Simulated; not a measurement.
Substrate model: Si(100) 2x1 dimer surface, one row of 4 dimers, 5 layers, bottom layer H-capped and fixed, every top atom capped by H; cell 7.7 x 15.3 Å; H removed to leave two bare dimers; about 5 Å thick over its heavy atoms, 24 atoms held; the lower dihydride is canted and the layers over it are shifted sideways by a few tenths of an Å, alike in all states. Calculation: PBE-D3(BJ) (plane waves to 420 eV, PAW). k mesh 2 x 1 x 1. The slab states were run without spin polarisation. Slab thickness, cell and mesh are as stated and are not converged limits. Electronic energies at 0 K: ends relaxed, saddle points by climbing-image NEB or a search from the band's top, no zero-point energy. The saddle order is not shown. The relaxed ends are local minima reached from one prepared geometry each. In the start the two neighbouring bare dimers buckle the same way, while on clean Si(100) alternating buckling is lower in energy, so the energies hold for this buckling only.

The reaction: H2 dissociates at its H-H bond, H on Si and H on Si (intradimer). Bonds to break: H(a0)-H(a1). Bonds to form or keep: Si(30)-H(a1), Si(32)-H(a0).

Relaxed start, atoms near the reaction:

```
atom     x (Å)   y (Å)   z (Å)
------  ------  ------  ------
Si(1)    1.462   4.473   7.829
Si(3)    3.675   4.449   7.172
Si(5)    1.064   6.385   6.460
Si(7)    4.699   6.388   6.374
Si(9)    2.805   6.289   4.895
Si(11)  -0.930   6.372   5.151
Si(30)   1.456   8.292   7.836
Si(31)   1.626  12.128   7.604
Si(32)   3.672   8.321   7.179
Si(33)   4.028  12.159   7.624
Si(34)   1.058  10.167   6.425
Si(36)   4.686  10.272   6.390
Si(38)   2.833  10.146   4.898
Si(40)  -0.953  10.199   5.150
Si(42)   2.875   8.211   3.585
H(58)    1.100  12.137   9.010
H(a0)    4.588   6.436  10.415
H(a1)    3.894   6.410  10.126
```

**Question.** What does the calculation give for this step?

**Answer.** Barrier 0.50 eV forward and 2.36 eV back, reaction energy -1.86 eV.

**Question.** How long are the bonds that change, at the top of the path?

**Answer.** 
```json
[
 {"pair": "Si(30)-H(a1)", "start (Å)": "3.84", "top (Å)": "2.09", "end (Å)": "1.50"},
 {"pair": "Si(32)-H(a0)", "start (Å)": "3.85", "top (Å)": "1.71", "end (Å)": "1.50"},
 {"pair": "H(a0)-H(a1)", "start (Å)": "0.75", "top (Å)": "0.98", "end (Å)": "3.49"}
]
```
